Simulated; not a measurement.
Starting geometry of a relaxation of a model of amorphous Hf₁₈O₃₅F₂, as a machine-learned potential (CHGNet) left it. It is a model cell: composition and starting density were chosen by hand, and all elements were melted together.

```xyz
55
Lattice="8.9330 0.0000 0.0000 0.0000 8.9330 0.0000 0.0000 0.0000 8.9330" Properties=species:S:1:pos:R:3 pbc="T T T"
Hf     1.3586     5.5720     4.8037
Hf     8.9063     1.0496     0.3993
Hf     2.4831     2.1547     6.4817
Hf     3.8904     7.5404     6.3716
Hf     3.8572     3.1485     3.1421
Hf     8.2972     4.5015     0.0858
Hf     6.3251     0.1727     3.4958
Hf     3.0479     0.9328     0.9525
Hf     3.9165     6.6058     3.2068
Hf     8.3768     2.7577     5.6883
Hf     1.0582     0.1815     3.5899
Hf     1.1919     7.1600     8.3363
Hf     5.1171     7.6334     0.4112
Hf     7.5019     7.5107     6.3575
Hf     4.9709     4.5376     5.8574
Hf     7.2088     5.6890     3.4921
Hf     5.9377     2.3439     8.0564
Hf     3.4639     4.6344     8.9287
O      1.5490     5.2108     0.0288
O      4.2930     5.9209     1.2520
O      1.7260     6.9229     6.4478
O      4.0343     8.3895     1.9909
O      8.6488     8.5833     7.8640
O      8.3119     6.0769     7.7671
O      3.2920     0.4534     6.0900
O      4.4676     5.6934     7.5135
O      8.1097     5.3703     1.7751
O      1.2884     8.5790     1.1132
O      1.7787     1.6266     8.3847
O      6.5064     5.8749     5.5831
O      8.1727     2.5547     7.8106
O      1.1657     3.8710     6.1636
O      6.2979     3.9783     0.0930
O      5.2848     4.7562     3.5671
O      2.0842     7.4020     3.7071
O      2.4842     4.8540     3.2042
O      6.3170     7.3478     2.3069
O      2.3799     1.5137     2.8710
O      8.4159     4.2165     4.3063
O      4.7570     0.8232     8.8288
O      4.9645     7.8748     4.5312
O      7.3139     0.3659     5.2533
O      0.8848     1.3963     5.2365
O      8.6024     6.9146     4.5094
O      3.6232     3.1119     5.0897
O      5.8030     7.8733     7.3787
O      3.5173     5.8659     5.1871
O      3.2110     7.7490     8.4406
O      6.3311     2.9768     6.1105
O      4.0828     3.1943     7.4988
O      5.3516     1.7988     3.1096
O      8.2938     0.5443     2.6083
O      3.5944     2.9831     1.1246
F      6.9119     1.1837     0.6210
F      0.2059     2.9162     1.2585
```

All values below come from PBE, scalar-relativistic without spin-orbit coupling (plane waves to 420 eV, PAW). Sampling: the zone centre alone; Fermi-Dirac width 0.02 eV; no spin polarisation. The cell may change its shape at fixed volume.

Neighbours within Hf-Hf 3.34 Å, Hf-O 2.56 Å, Hf-F 2.55 Å, O-O 1.58 Å, O-F 1.48 Å, F-F 1.37 Å count as bonded. Two cations that share two anions don't count as bonded, nor two that share one unless they lie closer than Hf-Hf 3.25 Å.

### Question
What does the relaxation do?

### Answer
The energy falls by 31 meV/atom in 20 steps, and the largest force component goes from 0.46 to 0.015 eV/Å. The calculation finished and met its thresholds. Stress components of up to 1.5 GPa stay. Mean coordination at one set of cut-offs (metal atoms count anions alone where O, N, F or Cl are present): Hf 6.06 to 6.17, O 3.00 to 3.06, F 2.00 to 2.00.

### Question
Which 12 atoms move most, and how (Å, apart from the cell's own change and a common shift)?

### Answer

```json
[
 {"atom": "F54", "dx": "0.26", "dy": "-1.62", "dz": "-0.12"},
 {"atom": "O37", "dx": "-0.08", "dy": "-0.09", "dz": "0.50"},
 {"atom": "O23", "dx": "0.32", "dy": "0.11", "dz": "-0.29"},
 {"atom": "O31", "dx": "-0.21", "dy": "-0.34", "dz": "-0.06"},
 {"atom": "O41", "dx": "-0.20", "dy": "0.32", "dz": "0.01"},
 {"atom": "O46", "dx": "0.01", "dy": "0.30", "dz": "-0.18"},
 {"atom": "O40", "dx": "0.23", "dy": "0.07", "dz": "0.17"},
 {"atom": "F55", "dx": "-0.28", "dy": "-0.02", "dz": "-0.08"},
 {"atom": "O44", "dx": "0.03", "dy": "0.27", "dz": "0.06"},
 {"atom": "O38", "dx": "0.13", "dy": "-0.23", "dz": "-0.02"},
 {"atom": "O42", "dx": "-0.02", "dy": "0.25", "dz": "-0.07"},
 {"atom": "O25", "dx": "-0.05", "dy": "0.06", "dz": "0.24"}
]
```
